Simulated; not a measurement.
cubic perovskite BaHfO3, (001) cell, strained to BaTiO3 (untilted and non-polar, as the cell's symmetry holds it, where a distortion can lie lower; held in plane at the lattice of BaTiO3): strain -4.45 and -4.45 % in plane, +2.61 % along the normal after relaxing.

```xyz
5
Lattice="4.0193 0.0000 0.0000 0.0000 4.0193 0.0000 0.0000 0.0000 4.3159" Properties=species:S:1:pos:R:3 pbc="T T T"
Ba     0.0000     0.0000     0.0000
O      2.0096     2.0096     0.0000
Hf     2.0096     2.0096     2.1580
O      2.0096     0.0000     2.1580
O      0.0000     2.0096     2.1580
```

Values marked by level come from PBE (plane waves to 420 eV, PAW); PBE with spin-orbit coupling (plane waves to 420 eV, PAW); HSE06 (plane waves to 420 eV, PAW). Geometries and values that name no level are of the first. Values not marked SOC have no spin–orbit coupling; PBE gaps are too small against experiment. Its k-point mesh 8×8×7, Fermi–Dirac width 0.01 eV. HSE06 ran on meshes of its own (5×5×5); its edges and gaps are taken over the mesh and over extra points off it, mostly where PBE has its edges.

All levels ran on one geometry.

```csv
level,mesh,gap (eV),valence edge over the mean potential (eV),conduction edge (eV)
PBE,8×8×7,3.53,4.77,8.30
HSE06,5×5×5,5.07,3.69,8.76
PBE+SOC,8×8×7,3.40,4.82,8.22
```
